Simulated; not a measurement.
Consider this model of amorphous Zr24O48.

```
CELL_PARAMETERS angstrom
      9.79629     0.00000     0.00000
      0.00000     9.79629     0.00000
      0.00000     0.00000     9.79629
ATOMIC_POSITIONS crystal
  Zr 0.10148 0.79741 0.04515
  Zr 0.37780 0.87867 0.28106
  Zr 0.06526 0.53111 0.63996
  Zr 0.87337 0.65196 0.33739
  Zr 0.32946 0.07405 0.96741
  Zr 0.68964 0.93849 0.49249
  Zr 0.48188 0.50436 0.24905
  Zr 0.48155 0.74420 0.98887
  Zr 0.95423 0.22490 0.61319
  Zr 0.96260 0.44488 0.97709
  Zr 0.32775 0.32161 0.71558
  Zr 0.63669 0.38264 0.58198
  Zr 0.77799 0.32771 0.25497
  Zr 0.43926 0.64016 0.60959
  Zr 0.99577 0.89701 0.69175
  Zr 0.04640 0.99576 0.35688
  Zr 0.59946 0.36679 0.94631
  Zr 0.74932 0.87641 0.12899
  Zr 0.11014 0.38504 0.33932
  Zr 0.32033 0.99415 0.60362
  Zr 0.95347 0.10623 0.99576
  Zr 0.73872 0.67729 0.77785
  Zr 0.44575 0.19316 0.33106
  Zr 0.66540 0.04351 0.79555
  O  0.26528 0.53842 0.67983
  O  0.05441 0.57024 0.43270
  O  0.66881 0.24727 0.76077
  O  0.51893 0.53848 0.02811
  O  0.37723 0.08110 0.16820
  O  0.71988 0.79697 0.33673
  O  0.74600 0.03491 0.98821
  O  0.70406 0.52139 0.28543
  O  0.94095 0.68045 0.70115
  O  0.90466 0.01645 0.19592
  O  0.70026 0.75696 0.96865
  O  0.01648 0.38126 0.77416
  O  0.94836 0.46301 0.21842
  O  0.79536 0.29815 0.04929
  O  0.30833 0.36620 0.28068
  O  0.97287 0.87181 0.90446
  O  0.92335 0.10040 0.78199
  O  0.09189 0.59994 0.98438
  O  0.07336 0.05530 0.56264
  O  0.79926 0.09919 0.53056
  O  0.26100 0.12267 0.76094
  O  0.47579 0.50101 0.45931
  O  0.66306 0.60208 0.59852
  O  0.50081 0.44184 0.73921
  O  0.29782 0.83381 0.98843
  O  0.63471 0.27547 0.40111
  O  0.27608 0.04485 0.40431
  O  0.94450 0.84701 0.46126
  O  0.98349 0.22304 0.34829
  O  0.41686 0.23721 0.55715
  O  0.39879 0.80121 0.48213
  O  0.54358 0.86546 0.14633
  O  0.06341 0.27944 0.02695
  O  0.51758 0.71921 0.78284
  O  0.53265 0.98695 0.63242
  O  0.13542 0.02488 0.03085
  O  0.13502 0.33701 0.54655
  O  0.56152 0.31306 0.16497
  O  0.41000 0.26954 0.91521
  O  0.54657 0.01492 0.36240
  O  0.16301 0.85809 0.25040
  O  0.38284 0.67469 0.21155
  O  0.84505 0.39459 0.54895
  O  0.19613 0.84741 0.68016
  O  0.76520 0.87922 0.69540
  O  0.91579 0.73800 0.16355
  O  0.77086 0.49836 0.87938
  O  0.49731 0.98177 0.89787
```

Methods: PBE, scalar-relativistic without spin-orbit coupling; r2SCAN, scalar-relativistic without spin-orbit coupling. Neutral PBE cell: relaxed on the zone centre alone; pressure and energy from a 2×2×2 Γ-centred mesh at that geometry; Fermi-Dirac width 0.02 eV; no spin polarisation.

Preparation: random packing, a CHGNet melt and quench, and a DFT relaxation. O atoms were pushed apart during the dynamics, to hinder bonds among them. The hot cell started wider than the set density and was brought back towards it in steps. It is the lowest in DFT energy of 2 quenches. It is a model cell: composition and starting density were chosen by hand, and all elements were melted together. No dispersion term was used. A short ab initio anneal came between quench and relaxation. The quench was far faster than any real one, so the model tends to hold more defects than a real film. A cell of this size samples the disorder only roughly. The volume was free in the relaxation, at fixed shape.

Problem. Give the pressure, the energy against reference phases and the spacing of the highest filled and lowest empty levels.

Solution. 
- Pressure on a 2×2×2 Γ-centred mesh = -0.02 GPa
- Largest force and stress component on that mesh (the relaxation ran on the zone centre alone) = 0.10 eV/Å and 2.1 GPa
- Energy relative to monoclinic ZrO2 (lowest mix at this level among the phases computed, not always the ambient ones) = 187 meV/atom
- Level gap on a 2×2×2 Γ-centred mesh (PBE) = 3.40 eV
- Level gap at the zone centre (PBE) = 3.51 eV
- Level gap at the zone centre (r2SCAN) = 3.96 eV
- Distance between the nearest levels spread over more than a fifth of the atoms or a third of the atoms of their main element (six at least) (PBE, zone centre) = 3.70 eV

Problem. At PBE and the zone centre, how localised are the states just below and above the Fermi level (participation number: the atoms over which a state spreads)?

Solution. The highest filled state is spread over 9.0 atoms' worth, largest on O60, with weights by element (charge in smoothed Voronoi cells) O 0.95, Zr 0.05. The lowest empty state is spread over 15.3 atoms' worth, largest on Zr23, with weights by element (charge in smoothed Voronoi cells) Zr 0.66, O 0.34.

At PBE the levels at the filled edge of the gap are localised (band-tail or defect states).

Neighbours within Zr-Zr 3.41 Å, Zr-O 2.78 Å, O-O 1.58 Å count as bonded. Two cations that share two anions don't count as bonded, nor two that share one unless they lie closer than Zr-Zr 3.32 Å.

Added carriers, by PBE, scalar-relativistic without spin-orbit coupling on the zone centre alone. Charged cells keep the cell fixed and stand in a uniform background, with no image correction, at a width of 0.01 eV; where the count is odd the moment is locked at 1 μB, unless the neutral cell bore moments. Each starts from the undistorted neutral geometry alone. PBE's self-interaction favours spread-out carriers, so it can miss traps that a hybrid finds.

Problem. What happens at PBE when the cell takes an extra electron and the atoms relax?

Solution. Relaxation lowers the charged cell by 0.16 eV. The largest moves are O44 0.15 Å, O39 0.14 Å, O56 0.10 Å, O67 0.10 Å. The level that holds the added charge spreads over 8.1 atoms' worth, most on Zr23 (weight 0.30): a partly localised carrier. Bonds formed: Zr24-O44. Made neutral again at that geometry, the cell lies +0.34 eV from the neutral start.

Problem. What happens at PBE when the cell takes a hole and the atoms relax?

Solution. Relaxation lowers the charged cell by 0.25 eV. The largest moves are O40 0.18 Å, Zr1 0.15 Å, O60 0.13 Å, O33 0.11 Å. The level that was emptied spreads over 3.4 atoms' worth, most on O60 (weight 0.39): a localised (trapped) carrier, which neighbours of that atom can share. No bond crosses its cut-off with a change of over 0.15 Å (metal-metal contacts aside). Made neutral again at that geometry, the cell lies +0.82 eV from the neutral start.
